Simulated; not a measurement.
Worked example: self-consistent single point of AuZn (Pm-3m, 2 atoms in the cell) in the unnamed code

Method: PBE, PAW files (plane waves; the unnamed code).

Input:

Unnamed-code input:
```yaml
crystal:
  lattice:
    - [3.140550, 0.000000, 0.000000]
    - [0.000000, 3.140550, 0.000000]
    - [0.000000, 0.000000, 3.140550]
  atoms:
    - { symbol: Zn, position: [0.500000, 0.500000, 0.500000] }
    - { symbol: Au, position: [0.000000, 0.000000, 0.000000] }
basis:
  ecutwfc: 420.0
kpoints:
  mp_grid:
    grid: [11, 11, 11]
hamiltonian:
  xc: pbe
  pseudopotentials:
    paw: { folder: ./paw }
    kind: paw
scf:
  occupations:
    method: fermi_dirac
    width: 0.1
output:
  forces: true
  eigenvalues: true
  stress: true
```

Output (repeated stretches shortened):

```
WARN dft: RAYON_NUM_THREADS=1 ignored (pool sized by the plan → 1); use --threads N
Pseudopotentials: kind: paw
Pseudopotential: Zn, paw, valence charge 12
Pseudopotential: Au, paw, valence charge 19
Crystal: 2 atoms, lattice volume = 30.975 Å³
Basis set: ecut = 420 eV, 619 PW (Γ), exchange–correlation on 48×48×48 points (8 copies of the dense FFT grid, shifted against one another)
Bands: 20, of which v1, the nominal top of the filled ones, is band 16 counted from 1 (15 counted from 0)
Symmetry: 48 space group operations
Space group: Pm-3m (ITA 221), of the structure as read, at distance tolerance 3.1e-5 Å
k-points: 56 of 1331
Initial density: superposition of atomic densities (chi_scale 0.1, normalization cell, long waves kept (reshape's long-wave potential 0.00 eV rms))
Initial wavefunctions: pseudopotential atomic-orbital guess
Eigensolver: davidson
Functional: x = pbe(κ = 0.804, μ = 0.2195149727645171), c = pbe(β = 0.06672455060314922)
SCF iter   1: F=—  HF=-16473.317919 eV  |F-HF|=—  |Δ(HF+E_count)|=         —  Δρ=1.66e-1  dr2=1.07e1  ethr=3.10e-3  ⟨swp⟩=5.1  Hψ=5201  notcnv=0
all-band conjugate gradients solve this SCF's bands
preconditioner: auto → none
SCF iter   2: F=—  HF=-16471.836788 eV  |F-HF|=—  |Δ(HF+E_count)|=    1.48e0  Δρ=9.43e-2  dr2=4.43e0  ethr=3.10e-3  ⟨swp⟩=2.3  Hψ=2466  notcnv=0  defer=4
SCF iter   3: F=—  HF=-16470.802077 eV  |F-HF|=—  |Δ(HF+E_count)|=    1.03e0  Δρ=3.96e-2  dr2=2.97e-1  ethr=3.10e-3  ⟨swp⟩=3.0  Hψ=2374  notcnv=0  defer=4
SCF iter   4: F=—  HF=-16470.648544 eV  |F-HF|=—  |Δ(HF+E_count)|=   1.54e-1  Δρ=1.74e-2  dr2=3.85e-2  ethr=9.60e-4  ⟨swp⟩=2.4  Hψ=2467  notcnv=0  defer=6
SCF iter   5: F=—  HF=-16470.654226 eV  |F-HF|=—  |Δ(HF+E_count)|=   5.68e-3  Δρ=3.48e-3  dr2=2.27e-3  ethr=1.24e-4  ⟨swp⟩=2.0  Hψ=2340  notcnv=0  defer=6
SCF iter   6: F=—  HF=-16470.654236 eV  |F-HF|=—  |Δ(HF+E_count)|=   9.81e-6  Δρ=3.08e-4  dr2=3.60e-5  ethr=7.33e-6  ⟨swp⟩=2.7  Hψ=1973  notcnv=0  defer=6
SCF iter   7: F=—  HF=-16470.654224 eV  |F-HF|=—  |Δ(HF+E_count)|=   1.18e-5  Δρ=6.02e-5  dr2=5.53e-7  ethr=1.16e-7  ⟨swp⟩=2.4  Hψ=1780  notcnv=0  defer=6
SCF iter   8: F=-16470.654225 eV  HF=-16470.654225 eV  |F-HF|=7.53e-9  |Δ(HF+E_count)|=   2.26e-7  Δρ=6.42e-6  dr2=9.61e-9  ethr=3.23e-10  ⟨swp⟩=6.5  Hψ=5360  notcnv=0
SCF 1 converged in 8 iterations: F = -16470.654225 eV  dr2 = 9.61e-9
SCF converged after 8 iterations
Free energy (F): -16470.654225 eV
Harris-Foulkes:  -16470.654225 eV  (|F-HF|=7.53e-9)
Internal energy: -16470.638888 eV  (E = F + TS)
E sigma→0 (E₀):  -16470.646556 eV
Entropy (-TS):   -0.015337 eV (-7.668 meV/atom)
Fermi energy:    17.110195 eV
--- Per-component energies (eV) ---
  E_band       = -164.849029
  E_kinetic    = 725.500404
  E_local      = -3454.217181  (includes V_loc(G=0)·N_el)
  E_nonlocal   = 916.080032
  E_hartree    = 1388.115082
  E_xc         = -294.695189
  E_vxc        = -313.860622  (∫ρ·V_xc dr)
  E_paw        = -11628.256710  (= ΣΔE_a)
  E_vpaw       = -814.589745  (= ΣTr[D̂ρ^β])
  E_aug_tail   = 0.001318  (compensation charges beyond the density's cutoff)
  E_ewald      = -4123.166645
  E_smearing   = -0.015337  (= −TS)
  E_closure    = -0.000000  (closes the sum)
  Σ components = -16470.654225   (vs F -16470.654225, Δ=0.00e0)
--- Forces (eV/Å), atoms counted from 1 ---
  atom   1  Zn     0.00000000    -0.00000000     0.00000000
  atom   2  Au     0.00000000    -0.00000000    -0.00000000
  max |Σ_I F_I| component: 1.63e-29 eV/Å
--- Stress (GPa, compression-positive) ---
        5.665419       0.000000       0.000000
       -0.000000       5.665419       0.000000
        0.000000      -0.000000       5.665419
  P = ⅓ Tr σ = 5.6654 GPa (56.654 kbar)
  The stress holds the Pulay correction. Without it, at fixed plane waves, as pw.x and ABINIT print it: P = 5.5403 GPa
--- Band table (eV; the first three rows and the last of 56) ---
  k-point 0: bands = ["-89.1354", "-40.4705", "-40.4705", "-40.4705", "6.4467", "8.9863", "8.9863", "9.6946", "9.6946", "9.6946", "11.6892", "11.6892", "13.3959", "13.3959", "13.3959", "22.1306", "22.1306", "22.1306", "26.0519", "29.2615"]
  k-point 1: bands = ["-89.1353", "-40.4739", "-40.4703", "-40.4703", "6.5948", "9.0192", "9.0307", "9.6930", "9.6930", "9.7071", "11.6644", "11.7293", "13.2832", "13.2832", "13.3832", "21.0335", "22.4094", "22.4094", "26.7015", "29.1059"]
  k-point 2: bands = ["-89.1351", "-40.4828", "-40.4696", "-40.4696", "7.0282", "9.1112", "9.1483", "9.6896", "9.6896", "9.7410", "11.5941", "11.8359", "12.9998", "12.9998", "13.3486", "19.0904", "23.1907", "23.1907", "27.2914", "28.7059"]
  k-point 55: bands = ["-89.1325", "-40.5043", "-40.5042", "-40.5042", "9.3792", "9.4187", "9.4187", "9.9927", "9.9927", "10.6614", "10.7604", "10.7604", "13.9487", "13.9487", "18.5951", "19.2126", "20.7767", "20.7767", "21.6422", "23.3897"]
```

The run converged in 8 iterations.

The starting cell has typed, rounded lattice constants, without a prior relaxation at this level. Its lattice was rescaled by up to half a per cent. Spin-orbit coupling is off. With a pressure of about 6 GPa the cell is away from its equilibrium volume at this level. The unnamed code's pressure includes its estimate of the finite-basis (Pulay) stress.
